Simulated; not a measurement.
Start of a relaxation of (Sn)11/(CdTe)5 zinc blende (110) superlattice on InSb (the substrate's cell is 0.3 % off cubic on its mesh, so the two in-plane strains differ):

```
CELL_PARAMETERS angstrom
      4.69647     0.00000     0.00000
      0.00000     6.62475     0.00000
      0.00000     0.00000    37.67412
ATOMIC_POSITIONS crystal
  Sn 0.00000 0.00000 0.00000
  Sn 0.50000 0.25000 0.00000
  Sn 0.50000 0.50000 0.06265
  Sn 0.00000 0.75000 0.06265
  Sn 0.00000 0.00000 0.12530
  Sn 0.50000 0.25000 0.12530
  Sn 0.50000 0.50000 0.18795
  Sn 0.00000 0.75000 0.18795
  Sn 0.00000 0.00000 0.25060
  Sn 0.50000 0.25000 0.25060
  Sn 0.50000 0.50000 0.31325
  Sn 0.00000 0.75000 0.31325
  Sn 0.00000 0.00000 0.37590
  Sn 0.50000 0.25000 0.37590
  Sn 0.50000 0.50000 0.43855
  Sn 0.00000 0.75000 0.43855
  Sn 0.00000 0.00000 0.50120
  Sn 0.50000 0.25000 0.50120
  Sn 0.50000 0.50000 0.56385
  Sn 0.00000 0.75000 0.56385
  Sn 0.00000 0.00000 0.62650
  Sn 0.50000 0.25000 0.62650
  Cd 0.50000 0.50000 0.68891
  Te 0.00000 0.75000 0.68891
  Cd 0.00000 0.00000 0.75108
  Te 0.50000 0.25000 0.75108
  Cd 0.50000 0.50000 0.81325
  Te 0.00000 0.75000 0.81325
  Cd 0.00000 0.00000 0.87542
  Te 0.50000 0.25000 0.87542
  Cd 0.50000 0.50000 0.93759
  Te 0.00000 0.75000 0.93759
```

Computed with PBE (plane waves to 420 eV, PAW). No spin–orbit coupling. Its k-point mesh 7×5×1, Fermi–Dirac width 0.01 eV.

Held fixed: cell quantities a, b, angles; free forces relaxed under 0.02 eV/Å.

Question: What does it relax into, and how much energy is released?

Answer: The energy falls by 0.209 eV, and the end has space group Pmm2, which the start had and the run cannot lower.

```
CELL_PARAMETERS angstrom
      4.69647     0.00000     0.00000
      0.00000     6.62475     0.00000
      0.00000     0.00000    37.68740
ATOMIC_POSITIONS crystal
  Sn 0.00000 0.00549 0.00373
  Sn 0.50000 0.25315 0.99805
  Sn 0.50000 0.47766 0.06305
  Sn 0.00000 0.72827 0.06302
  Sn 0.00000 0.98260 0.12519
  Sn 0.50000 0.23344 0.12597
  Sn 0.50000 0.48256 0.18838
  Sn 0.00000 0.73336 0.18790
  Sn 0.00000 0.98204 0.25060
  Sn 0.50000 0.23295 0.25078
  Sn 0.50000 0.48212 0.31325
  Sn 0.00000 0.73303 0.31325
  Sn 0.00000 0.98204 0.37590
  Sn 0.50000 0.23295 0.37571
  Sn 0.50000 0.48256 0.43812
  Sn 0.00000 0.73336 0.43860
  Sn 0.00000 0.98260 0.50131
  Sn 0.50000 0.23344 0.50053
  Sn 0.50000 0.47766 0.56344
  Sn 0.00000 0.72827 0.56348
  Sn 0.00000 0.00549 0.62277
  Sn 0.50000 0.25315 0.62845
  Cd 0.50000 0.51774 0.68638
  Te 0.00000 0.77765 0.68902
  Cd 0.00000 0.03886 0.75127
  Te 0.50000 0.28630 0.75132
  Cd 0.50000 0.53570 0.81325
  Te 0.00000 0.78500 0.81325
  Cd 0.00000 0.03886 0.87523
  Te 0.50000 0.28630 0.87518
  Cd 0.50000 0.51774 0.94012
  Te 0.00000 0.77765 0.93748
```
